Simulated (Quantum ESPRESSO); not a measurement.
Output of a Quantum ESPRESSO run (abridged):

```
     Message from routine setup:
     using ibrav=0 with symmetry is DISCOURAGED, use correct ibrav instead
     G-vector sticks info
     --------------------
     sticks:   dense  smooth     PW     G-vecs:    dense   smooth      PW
     Sum         933     749    233                21247    15275    2601

     bravais-lattice index     =            0
     lattice parameter (alat)  =       7.6343  a.u.
     unit-cell volume          =     444.9416 (a.u.)^3
     number of atoms/cell      =            5
     number of atomic types    =            3
     number of electrons       =        42.00
     number of Kohn-Sham states=           25
     kinetic-energy cutoff     =      40.0000  Ry
     charge density cutoff     =     200.0000  Ry
     scf convergence threshold =      1.0E-10
     mixing beta               =       0.3000
     number of iterations used =            8  plain     mixing
     Exchange-correlation= SLA  PW   PBE  PBE
                           (   1   4   3   4   0   0   0)

     crystal axes: (cart. coord. in units of alat)
               a(1) = (   1.000000   0.000000   0.000000 )
               a(2) = (   0.000000   1.000000   0.000000 )
               a(3) = (   0.000000   0.000000   1.000000 )

     reciprocal axes: (cart. coord. in units 2 pi/alat)
               b(1) = (  1.000000  0.000000  0.000000 )
               b(2) = (  0.000000  1.000000  0.000000 )
               b(3) = (  0.000000  0.000000  1.000000 )

     ./ba_pbe_v1.uspp.F.UPF
     Pseudo is Ultrasoft + core correction, Zval = 10.0
     Using radial grid of  907 points,  7 beta functions with:
     Q(r) pseudized with  6 coefficients,  rinner =    1.700   1.700   1.700
                                                       1.700   1.700   1.700
                                                       1.700

     ./sn_pbe_v1.4.uspp.F.UPF
     Pseudo is Ultrasoft + core correction, Zval = 14.0
     Using radial grid of  891 points,  6 beta functions with:
     Q(r) pseudized with  8 coefficients,  rinner =    1.350   1.350   1.350
                                                       1.350   1.350

     ./o_pbe_v1.2.uspp.F.UPF
     Pseudo is Ultrasoft + core correction, Zval =  6.0
     Using radial grid of  737 points,  5 beta functions with:
     Q(r) pseudized with  8 coefficients,  rinner =    0.900   0.900   0.900
                                                       0.900   0.900

     atomic species   valence    mass     pseudopotential
     Ba               10.00   137.32700     Ba( 1.00)
     Sn               14.00   118.71000     Sn( 1.00)
     O                 6.00    15.99900     O ( 1.00)

     48 Sym. Ops., with inversion, found

   Cartesian axes

     site n.     atom                  positions (alat units)
         1        Ba     tau(   1) = (   0.5000000   0.5000000   0.5000000  )
         2        Sn     tau(   2) = (   0.0000000   0.0000000   0.0000000  )
         3        O      tau(   3) = (   0.0000000   0.5000000   0.0000000  )
         4        O      tau(   4) = (   0.5000000   0.0000000   0.0000000  )
         5        O      tau(   5) = (   0.0000000   0.0000000   0.5000000  )

     number of k points=    35  Fermi-Dirac smearing, width (Ry)=  0.0015
                       cart. coord. in units 2pi/alat
        k(    1) = (   0.0000000   0.0000000   0.0000000), wk =   0.0039062
        k(    2) = (   0.0000000   0.0000000   0.1250000), wk =   0.0234375
        k(    3) = (   0.0000000   0.0000000   0.2500000), wk =   0.0234375
   [... 32 lines left out ...]

     Dense  grid:    21247 G-vectors     FFT dimensions: (  36,  36,  36)

     Smooth grid:    15275 G-vectors     FFT dimensions: (  32,  32,  32)

     Initial potential from superposition of free atoms

     starting charge      40.9850, renormalised to      42.0000

     negative rho (up, down):  9.637E-02 0.000E+00

     Self-consistent Calculation

     iteration #  1     ecut=    40.00 Ry     beta= 0.30
     Davidson diagonalization with overlap
     ethr =  1.00E-02,  avg # of iterations =  2.0

     negative rho (up, down):  9.326E-02 0.000E+00

     total energy              =    -326.59891395 Ry
     estimated scf accuracy    <       1.11504581 Ry

     iteration #  2     ecut=    40.00 Ry     beta= 0.30
     Davidson diagonalization with overlap
     ethr =  2.65E-03,  avg # of iterations =  2.0

     negative rho (up, down):  9.049E-02 0.000E+00

     total energy              =    -326.73250795 Ry
     estimated scf accuracy    <       0.09801678 Ry

     iteration #  3     ecut=    40.00 Ry     beta= 0.30
     Davidson diagonalization with overlap
     ethr =  2.33E-04,  avg # of iterations =  3.2

     negative rho (up, down):  8.754E-02 0.000E+00

     total energy              =    -326.74022385 Ry
     estimated scf accuracy    <       0.02455133 Ry

   [... 8 blocks of this kind left out ...]

     iteration # 12     ecut=    40.00 Ry     beta= 0.30
     Davidson diagonalization with overlap
     ethr =  4.83E-13,  avg # of iterations =  5.5

     negative rho (up, down):  8.630E-02 0.000E+00

     total energy              =    -326.74426278 Ry
     estimated scf accuracy    <          1.6E-10 Ry

     iteration # 13     ecut=    40.00 Ry     beta= 0.30
     Davidson diagonalization with overlap
     ethr =  3.79E-13,  avg # of iterations =  2.0

     negative rho (up, down):  8.630E-02 0.000E+00

     End of self-consistent calculation

          k = 0.0000 0.0000 0.0000 (  1935 PWs)   bands (ev):

   -13.5282  -9.4941  -9.4941  -8.4850  -8.4850  -8.4850  -6.7370  -3.4097
    -3.4097   1.1922   1.1922   1.1922   6.5331   6.5331   6.5331  10.0395
    10.0395  10.0395  10.7254  10.7254  10.7254  12.8984  16.2448  16.2448
    18.7390

          k = 0.0000 0.0000 0.1250 (  1895 PWs)   bands (ev):

   -13.5115  -9.4932  -9.4450  -8.4887  -8.4887  -8.4848  -6.7186  -3.6629
    -3.4053   1.2323   1.2323   1.2879   6.5052   6.5052   6.5282   9.9106
     9.9874   9.9874  10.3518  10.6638  10.6638  13.4932  16.5222  16.5306
    18.7965

   [... 33 blocks of this kind left out ...]

     the Fermi energy is    11.6584 ev

!    total energy              =    -326.74426279 Ry
     estimated scf accuracy    <          8.8E-12 Ry
     smearing contrib. (-TS)   =      -0.00000000 Ry
     internal energy E=F+TS    =    -326.74426279 Ry

     The total energy is F=E-TS. E is the sum of the following terms:
     one-electron contribution =     -74.37208942 Ry
     hartree contribution      =      70.92580536 Ry
     xc contribution           =     -93.45387115 Ry
     ewald contribution        =    -229.84410758 Ry

     convergence has been achieved in  13 iterations

     negative rho (up, down):  8.630E-02 0.000E+00

     Forces acting on atoms (cartesian axes, Ry/au):

     atom    1 type  1   force =     0.00000000    0.00000000    0.00000000
   [... zero for the other atoms too ...]

     Total force =     0.000000     Total SCF correction =     0.000000

     negative rho (up, down):  8.630E-02 0.000E+00
          total   stress  (Ry/bohr**3)                   (kbar)     P=      181.38
   0.00123299   0.00000000   0.00000000          181.38        0.00        0.00
   0.00000000   0.00123299   0.00000000            0.00      181.38        0.00
   0.00000000   0.00000000   0.00123299            0.00        0.00      181.38

   JOB DONE.
```

Write an input that gives this output.

Other spellings and defaults could give the same log, and not every line can be read from it. The input that was run (DFT, PBE, plane waves, GBRV 1.5 ultrasoft (PBE) pseudopotentials):

```fortran
&control
  calculation = 'scf'
  prefix = 'basno3'
  outdir = './tmp/'
  pseudo_dir = './'
  tprnfor = .true.
  tstress = .true.
/
&system
  ibrav = 0
  celldm(1) = 7.6342724455
  nat = 5
  ntyp = 3
  ecutwfc = 40
  ecutrho = 200
  occupations = 'smearing'
  smearing = 'fermi-dirac'
  degauss = 0.00147
/
&electrons
  conv_thr = 1e-10
  mixing_beta = 0.3
/
ATOMIC_SPECIES
Ba   137.3270  ba_pbe_v1.uspp.F.UPF
Sn   118.7100  sn_pbe_v1.4.uspp.F.UPF
O     15.9990  o_pbe_v1.2.uspp.F.UPF
ATOMIC_POSITIONS alat
Ba    0.5000000000    0.5000000000    0.5000000000
Sn    0.0000000000    0.0000000000    0.0000000000
O     0.0000000000    0.5000000000    0.0000000000
O     0.5000000000    0.0000000000    0.0000000000
O     0.0000000000    0.0000000000    0.5000000000
K_POINTS automatic
8 8 8  0 0 0
CELL_PARAMETERS alat
   1.0000000000     0.0000000000     0.0000000000
   0.0000000000     1.0000000000     0.0000000000
   0.0000000000     0.0000000000     1.0000000000
```

The starting cell comes from a database of computed structures (which also holds hypothetical and non-ambient phases and stackings), without a prior relaxation at this level. Its lattice was rescaled by a random factor within 2.5 % of one. With a pressure of about 18 GPa the cell is away from its equilibrium volume at this level.
